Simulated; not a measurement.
zinc blende CdSe, (001) cell, strained to CdSe -2.0% (CdSe held in this type, which need not be the stable form; held in plane at the lattice of CdSe strained by -2 %): strain -1.99 and -1.99 % in plane, +2.71 % along the normal after relaxing.

```yaml
crystal:
  lattice:
    - [4.29403, 0.00000, 0.00000]
    - [0.00000, 4.29403, 0.00000]
    - [0.00000, 0.00000, 6.36416]
  atoms:
    - { symbol: Cd, position: [0.00000, 0.00000, 0.00000] }
    - { symbol: Se, position: [0.50000, 0.00000, 0.25000] }
    - { symbol: Cd, position: [0.50000, 0.50000, 0.50000] }
    - { symbol: Se, position: [0.00000, 0.50000, 0.75000] }
```

Values marked by level come from PBE (plane waves to 420 eV, PAW); PBE with spin-orbit coupling (plane waves to 420 eV, PAW); HSE06 (plane waves to 420 eV, PAW); HSE06 with spin-orbit coupling (plane waves to 420 eV, PAW). Geometries and values that name no level are of the first. Values not marked SOC have no spin–orbit coupling; PBE gaps are too small against experiment. Its k-point mesh 7×7×5, Fermi–Dirac width 0.01 eV. HSE06 ran on meshes of its own (5×5×3, 4×4×3); its edges and gaps are taken over the mesh and over extra points off it, mostly where PBE has its edges.

All levels ran on one geometry.

```
level       mesh  gap (eV)  valence edge over the mean potential (eV)  conduction edge (eV)
---------  -----  --------  -----------------------------------------  --------------------
PBE        7×7×5      0.47                                       0.49                  0.96
HSE06      5×5×3       [?]                                        [?]                   [?]
PBE+SOC    7×7×5      0.35                                       0.61                  0.96
HSE06+SOC  4×4×3       [?]                                        [?]                   [?]
```

What belongs in the gaps?


- HSE06, gap (eV): 1.39
- HSE06, valence edge over the mean potential (eV): -0.08
- HSE06, conduction edge (eV): 1.30
- HSE06+SOC, gap (eV): 1.26
- HSE06+SOC, valence edge over the mean potential (eV): 0.06
- HSE06+SOC, conduction edge (eV): 1.31
